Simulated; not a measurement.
Base system: Au in the fcc (Cu type) structure (space group Fm-3m, No. 225).

```xyz
1
Lattice="0.0000 2.0620 2.0620 2.0620 0.0000 2.0620 2.0620 2.0620 0.0000" Properties=species:S:1:pos:R:3 pbc="T T T"
Au     0.0000     0.0000     0.0000
```

Cartesian axes are those of the cell as printed.

Calculations: r2SCAN (PAW; 500 eV plane waves; scalar-relativistic without spin-orbit coupling).

Base values:

* **Pressure**: 0.0 GPa
* **Shortest interatomic distance**: 5.511 bohr

One thing is altered: biaxial strain −1.01 %, plane normal [001], relaxed out of plane (Cartesian); in-plane vectors clamped, the third vector and the atoms free.

**Question.** How does this affect the pressure and shortest interatomic distance?

**Answer.** The pressure (mean of the normal stresses, compression positive) goes from zero to 0.4 GPa; the shortest interatomic distance shrinks by 0.056 bohr to 5.455 bohr.

Whether these cells are dynamically stable was not tested.
